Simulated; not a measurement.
Cost and result by functional for the adsorption energy of Cl on the 1x1 (01-12) surface of corundum (cut with top plane 2 O), one in a 1x1 cell, started at the site 'top O', in the program (plane waves, PAW). Single points on the PBE structure, on one kind of machine; costs are rough ratios of the slab run's core time (references not counted) to the cheapest single point. r2SCAN's cost holds its higher cutoff (500 against 420 eV). Differences are taken against r2SCAN for comparison alone: no measured value is at hand, so the table doesn't rank accuracy. The points keep PBE's geometry, so the relaxation of a polaron and the settling of charge on one site are left out.

Host crystal: corundum, with a band gap (PBE, scalar-relativistic without spin-orbit coupling).

Slab: 31 atoms, 9.1 Å thick at the start under the adsorbate (thin: gaps and levels are the slab's own); k 4x4x1, smearing 0.01 eV, dipole-corrected; 14 atoms held, the rest relaxed; no symmetry held; spin-polarised, ending with about 1.0 μB a cell; orders that need a larger cell were not tried, no spin-orbit, no U, no dispersion correction. At the end it is bonded to Al. In PBE it is, or lies within 0.03 eV of, the lowest of the starts that converged. These notes are the PBE run's. RPBE: The program's check for a lower electronic state was not made. r2SCAN: The program's check for a lower electronic state was not made. Adsorption energies are against ½ Cl2(g). A negative adsorption energy means that the adsorbate is more stable on the surface than in its reference.

```tsv
functional	relative cost	adsorption energy (eV)	less r2SCAN (eV)
RPBE	1	0.16	0.23
r2SCAN	2	-0.07	0.00
PBE (the relaxed run's value)	–	0.06	0.13
```

The values span 0.23 eV, while the single points' costs differ by a factor of roughly 2. Differences are of unrounded values.

The program is a first-principles code.
